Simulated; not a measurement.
A self-consistent single point of AgGaS₂ (I-42d, 8 atoms in the cell) with the unnamed code

Method of the run: PBE, PAW files (plane waves; the unnamed code).

Input as run:

Unnamed-code input:
```yaml
# AgGaS2
crystal:
  lattice:
    - [-2.94364800, 2.94364800, 5.26381500]
    - [2.94364800, -2.94364800, 5.26381500]
    - [2.94364800, 2.94364800, -5.26381500]
  atoms:
    - { symbol: Ga, position_ang: [0.00000000, 0.00000000, 5.26381500] }
    - { symbol: Ga, position_ang: [2.94364800, 0.00000000, 2.63190750] }
    - { symbol: Ag, position_ang: [0.00000000, 0.00000000, 0.00000000] }
    - { symbol: Ag, position_ang: [-0.00000000, 2.94364800, 2.63190750] }
    - { symbol: S, position_ang: [1.23633216, 1.47182400, 6.57976875] }
    - { symbol: S, position_ang: [1.47182400, -1.23633216, 3.94786125] }
    - { symbol: S, position_ang: [1.70731584, 1.47182400, 1.31595375] }
    - { symbol: S, position_ang: [1.47182400, 4.17998016, -1.31595375] }
kpoints:
  mp_grid: { grid: [4, 4, 4] }
hamiltonian:
  xc: pbe
  pseudopotentials: { paw: { folder: ./paw }, kind: paw }
scf:
  occupations: { method: fermi_dirac, width: 0.02 }
output:
  forces: true
  eigenvalues: true
  stress: true
```

Output (repeated stretches shortened):

```
WARN basis.ecutwfc = 420 eV, the default
WARN dft: RAYON_NUM_THREADS=1 ignored (pool sized by the plan → 1); use --threads N
Pseudopotentials: kind: paw
Pseudopotential: Ga, paw, valence charge 13
Pseudopotential: Ag, paw, valence charge 19
Pseudopotential: S, paw, valence charge 6
Crystal: 8 atoms, lattice volume = 182.445 Å³
Basis set: ecut = 420 eV, 3537 PW (Γ), exchange–correlation on 90×90×90 points (8 copies of the dense FFT grid, shifted against one another)
Bands: 53, of which v1, the nominal top of the filled ones, is band 44 counted from 1 (43 counted from 0)
Symmetry: 8 space group operations
Space group: I-42d (ITA 122), of the structure as read, at distance tolerance 5.7e-5 Å
k-points: 13 of 64 (time reversal used)
Initial density: superposition of atomic densities (chi_scale 0.1, normalization cell, long waves kept (reshape's long-wave potential 0.00 eV rms))
Initial wavefunctions: pseudopotential atomic-orbital guess
Eigensolver: davidson
Functional: x = pbe(κ = 0.804, μ = 0.2195149727645171), c = pbe(β = 0.06672455060314922)
SCF iter   1: F=—  HF=-26359.892880 eV  |F-HF|=—  |Δ(HF+E_count)|=         —  Δρ=3.71e-2  dr2=1.37e0  ethr=3.10e-3  ⟨swp⟩=7.0  Hψ=2749  notcnv=0
all-band conjugate gradients solve this SCF's bands
preconditioner: auto → Resta (q_TF=auto, 2.416 Å⁻¹)
SCF iter   2: F=—  HF=-26359.673389 eV  |F-HF|=—  |Δ(HF+E_count)|=   2.19e-1  Δρ=1.96e-2  dr2=4.07e-1  ethr=1.56e-3  ⟨swp⟩=2.0  Hψ=838  notcnv=0  defer=29
SCF iter   3: F=—  HF=-26359.618886 eV  |F-HF|=—  |Δ(HF+E_count)|=   5.45e-2  Δρ=4.52e-3  dr2=3.81e-2  ethr=4.62e-4  ⟨swp⟩=2.9  Hψ=1041  notcnv=0  defer=48
SCF iter   4: F=—  HF=-26359.615769 eV  |F-HF|=—  |Δ(HF+E_count)|=   3.12e-3  Δρ=1.70e-3  dr2=5.14e-3  ethr=4.33e-5  ⟨swp⟩=2.1  Hψ=1269  notcnv=0  defer=48
SCF iter   5: F=—  HF=-26359.619279 eV  |F-HF|=—  |Δ(HF+E_count)|=   3.51e-3  Δρ=5.35e-4  dr2=8.01e-4  ethr=5.84e-6  ⟨swp⟩=2.0  Hψ=1308  notcnv=0  defer=48
SCF iter   6: F=—  HF=-26359.620101 eV  |F-HF|=—  |Δ(HF+E_count)|=   8.22e-4  Δρ=3.36e-4  dr2=1.70e-4  ethr=9.11e-7  ⟨swp⟩=2.0  Hψ=1173  notcnv=0  defer=48
SCF iter   7: F=—  HF=-26359.620038 eV  |F-HF|=—  |Δ(HF+E_count)|=   6.29e-5  Δρ=1.05e-4  dr2=1.69e-5  ethr=1.93e-7  ⟨swp⟩=2.0  Hψ=1109  notcnv=0  defer=48
SCF iter   8: F=—  HF=-26359.620161 eV  |F-HF|=—  |Δ(HF+E_count)|=   1.23e-4  Δρ=2.30e-5  dr2=1.01e-6  ethr=1.92e-8  ⟨swp⟩=2.0  Hψ=1112  notcnv=0  defer=48
SCF iter   9: F=-26359.620164 eV  HF=-26359.620164 eV  |F-HF|=4.53e-8  |Δ(HF+E_count)|=   2.80e-6  Δρ=3.56e-6  dr2=2.23e-8  ethr=1.14e-10  ⟨swp⟩=11.1  Hψ=3566  notcnv=0
SCF 1 converged in 9 iterations: F = -26359.620164 eV  dr2 = 2.23e-8
SCF converged after 9 iterations
Free energy (F): -26359.620164 eV
Harris-Foulkes:  -26359.620164 eV  (|F-HF|=4.53e-8)
Internal energy: -26359.620164 eV  (E = F + TS)
E sigma→0 (E₀):  -26359.620164 eV
Fermi energy:    6.846866 eV
--- Per-component energies (eV) ---
  E_band       = -959.596341
  E_kinetic    = 1577.398616
  E_local      = -10325.825056  (includes V_loc(G=0)·N_el)
  E_nonlocal   = 20.063570
  E_hartree    = 5235.870504
  E_xc         = -794.976632
  E_vxc        = -838.159218  (∫ρ·V_xc dr)
  E_paw        = -14335.320753  (= ΣΔE_a)
  E_vpaw       = -1864.817451  (= ΣTr[D̂ρ^β])
  E_aug_tail   = 0.000327  (compensation charges beyond the density's cutoff)
  E_ewald      = -7736.830739
  E_smearing   = -0.000000  (= −TS)
  E_closure    = -0.000000  (closes the sum)
  Σ components = -26359.620164   (vs F -26359.620164, Δ=0.00e0)
--- Forces (eV/Å), atoms counted from 1 ---
  atom   1  Ga     0.00000000     0.00000000    -0.00000000
  atom   2  Ga    -0.00000000     0.00000000     0.00000000
  atom   3  Ag     0.00000000     0.00000000     0.00000000
  atom   4  Ag     0.00000000    -0.00000000     0.00000000
  atom   5  S      0.07372961     0.00000000     0.00000000
  atom   6  S     -0.00000000    -0.07372961    -0.00000000
  atom   7  S     -0.07372961     0.00000000    -0.00000000
  atom   8  S     -0.00000000     0.07372961     0.00000000
  max |Σ_I F_I| component: 1.07e-17 eV/Å
--- Stress (GPa, compression-positive) ---
       -1.862295       0.000000      -0.000000
        0.000000      -1.862295       0.000000
        0.000000       0.000000      -1.147026
  P = ⅓ Tr σ = -1.6239 GPa (-16.239 kbar)
  The stress holds the Pulay correction. Without it, at fixed plane waves, as pw.x and ABINIT print it: P = -1.6643 GPa
--- Band table (eV; the first three rows and the last of 13) ---
  k-point 0: bands = ["-83.7831", "-83.7831", "-47.3117", "-47.3106", "-47.2782", "-47.2782", "-47.2776", "-47.2776", "-8.4155", "-8.4106", "-8.4106", "-8.2582", "-8.2425", "-8.2425", "-8.1865", "-8.1795", "-8.1731", "-8.1630", "-6.9917", "-5.4684", [...]
  k-point 1: bands = ["-83.7831", "-83.7831", "-47.3116", "-47.3108", "-47.2781", "-47.2781", "-47.2777", "-47.2777", "-8.4173", "-8.4149", "-8.3925", "-8.2788", "-8.2557", "-8.2455", "-8.1830", "-8.1768", "-8.1739", "-8.1651", "-6.7343", "-5.7019", [...]
  k-point 2: bands = ["-83.7831", "-83.7831", "-47.3112", "-47.3112", "-47.2779", "-47.2779", "-47.2779", "-47.2779", "-8.4188", "-8.4188", "-8.3431", "-8.3431", "-8.2512", "-8.2512", "-8.1772", "-8.1772", "-8.1708", "-8.1708", "-6.1893", "-6.1893", [...]
  k-point 12: bands = ["-83.7831", "-83.7831", "-47.3112", "-47.3112", "-47.2783", "-47.2783", "-47.2775", "-47.2775", "-8.4137", "-8.4137", "-8.3532", "-8.3532", "-8.2353", "-8.2353", "-8.1855", "-8.1855", "-8.1666", "-8.1666", "-6.2788", [...]
```

The run converged in 9 iterations.

The starting cell has typed, rounded lattice constants, without a prior relaxation at this level. Its lattice was rescaled by a random factor within 2.5 % of one. The unnamed code's pressure includes its estimate of the finite-basis (Pulay) stress.
